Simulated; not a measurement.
```xyz
17
Lattice="6.0684 0.0000 0.0000 -3.0342 5.2554 0.0000 0.0000 0.0000 25.0700" Properties=species:S:1:pos:R:3 pbc="T T T"
Te    -1.0108     5.2547     8.9539
Te     2.0219     3.5035     8.9539
Te    -1.0111     1.7527     8.9539
Mo     1.0119     1.7510    10.7698
Mo     1.0119     5.2562    10.7698
Mo    -2.0237     3.5036    10.7698
Te    -1.0077     5.2521    12.5858
Te     2.0181     3.5021    12.5858
Te    -1.0104     1.7566    12.5858
Si     0.0000     0.0000    16.1244
Si    -1.5140     2.6227    16.0997
Si     3.0283    -0.0002    16.0997
Si     1.5199     2.6329    16.0997
C      4.5475     0.8693    16.1353
C      3.0419     3.5036    16.1353
C      1.5133     0.8825    16.1353
C      0.0000     3.5036    16.0921
```

All values below come from PBE+D3(BJ) (plane waves to 420 eV, PAW). Spin–orbit coupling is left out; the runs are not spin-polarised; with elements this heavy it can move edges by tenths of an eV. Its k-point mesh 6×6×1, Fermi–Dirac width 0.01 eV. A dipole correction is on.

Problem. Name the layers and their stacking, and give its binding, gap and band alignment.

Solution. SiC-ML (2×2) on MoTe2 (√3×√3), twisted by 210.0° (MoTe2 trigonal-prismatic (1H); SiC-ML a predicted or substrate-bound sheet, here free; layers strained to one cell).
The step of the vacuum level across the stack (top less bottom) is +0.01 eV and the in-plane strain of SiC-ML against the same sheet relaxed alone comes out as -1.8 %. The interaction energy of the frozen layers is -26.3 meV/Å², the interaction energy without the D3 term at this geometry comes out as +3.4 meV/Å² and the PBE gap over the mesh and listed points off it is 1.16 eV. The valence and conduction edges under the vacuum level of the lower face is 4.81 and 3.64 eV. The valence and conduction offsets, upper less lower, from the shift of the potential inside the sheets is -0.29 and +1.19 eV and the pair of offsets from the separate layers' vacuum levels is -0.13 and +1.35 eV. The alignment comes out as type I (straddling).
